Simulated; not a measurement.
# HfO2: response to strain

Start from HfO2 (space group Pca2_1, No. 29).

```
CELL_PARAMETERS angstrom
      5.24718     0.00000     0.00000
      0.00000     5.03060     0.00000
      0.00000     0.00000     5.05984
ATOMIC_POSITIONS crystal
  Hf 0.03246 0.26701 0.24857
  Hf 0.96754 0.73299 0.74857
  Hf 0.53246 0.73299 0.24857
  Hf 0.46754 0.26701 0.74857
  O  0.36706 0.06999 0.10889
  O  0.63294 0.93001 0.60889
  O  0.86706 0.93001 0.10889
  O  0.13294 0.06999 0.60889
  O  0.23211 0.53888 0.99853
  O  0.76789 0.46112 0.49853
  O  0.73211 0.46112 0.99853
  O  0.26789 0.53888 0.49853
```

Cartesian axes are those of the cell as printed. The runs under biaxial strain have the first two cell axes swapped, so k = (0.400, 0.200, 0.400) there is equivalent to (0.200, 0.400, 0.400) in the other rows.

Strains are applied to the cell and any free atomic positions relax; under biaxial strain the out-of-plane vector relaxes too; under stress the whole cell relaxes.

The values are results of Kohn–Sham DFT with the r2SCAN functional, run with PAW and 500 eV plane waves, no spin-orbit coupling, earlier PAW set, not measurements.

```tsv
case	band gap	gap character	smallest direct gap	volume per atom	width of the top valence band
base	4.97 eV	indirect, Γ → k = (0.200, 0.400, 0.400) in the run's primitive reciprocal basis	5.17 eV	11.13 Å³	0.83 eV
biaxial strain −2.03 %, plane normal [001], relaxed out of plane	4.99 eV	indirect, Γ → k = (0.400, 0.200, 0.400) in the run's primitive reciprocal basis	5.05 eV	10.82 Å³	0.83 eV
biaxial strain +2.05 %, plane normal [001], relaxed out of plane	4.97 eV	indirect, Γ → k = (0.400, 0.200, 0.400) in the run's primitive reciprocal basis	5.18 eV	11.47 Å³	0.83 eV
isotropic strain −3.29 %	5.25 eV	indirect, Γ → Y	5.27 eV	10.07 Å³	0.78 eV
uniaxial strain ε_zz = −5.99 %	(withheld)	(withheld)	–	10.46 Å³	(withheld)
uniaxial strain ε_zz = +4.83 %	4.80 eV	indirect, Γ → k = (0.200, 0.400, 0.400) in the run's primitive reciprocal basis	4.86 eV	11.67 Å³	0.84 eV
uniaxial stress, 8 GPa tension along z	4.90 eV	indirect, Γ → k = (0.200, 0.400, 0.400) in the run's primitive reciprocal basis	5.03 eV	11.27 Å³	0.83 eV
```

Q: Some entries are withheld; estimate them.

A: 
- uniaxial strain ε_zz = −5.99 %, band gap: 4.82 eV
- uniaxial strain ε_zz = −5.99 %, gap character: direct at Y
- uniaxial strain ε_zz = −5.99 %, width of the top valence band: 1.08 eV

With Hf present, leaving out spin-orbit coupling can change the band edges. Beyond what the load breaks, stability against distortions was not tested. This is not the structure that HfO2 has at room temperature and ambient pressure.
